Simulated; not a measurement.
Consider Na in the bcc (W type) structure (space group Im-3m, No. 229; a = 4.197 Å).

(Cell as relaxed with PBE.)

Levels (PAW, earlier PAW set): PBE (420 eV, no SOC); r2SCAN (500 eV, no SOC).

Each level relaxes its own structure.

```csv
quantity,PBE,r2SCAN
volume per atom,36.96 Å³,(withheld)
lattice parameter a,4.197 Å,(withheld)
band gap,zero,(withheld)
```

What does r2SCAN give?


- volume per atom, r2SCAN: 37.64 Å³
- lattice parameter a, r2SCAN: 4.222 Å
- band gap, r2SCAN: zero

PBE's volume per atom lies 0.68 Å³ below r2SCAN's (1.8 %); PBE's lattice parameter a lies 0.025 Å below r2SCAN's (0.6 %); the two agree on the band gap. Neither level is exact; r2SCAN is the comparison here, not a measurement.

Stability against distortions was not tested.
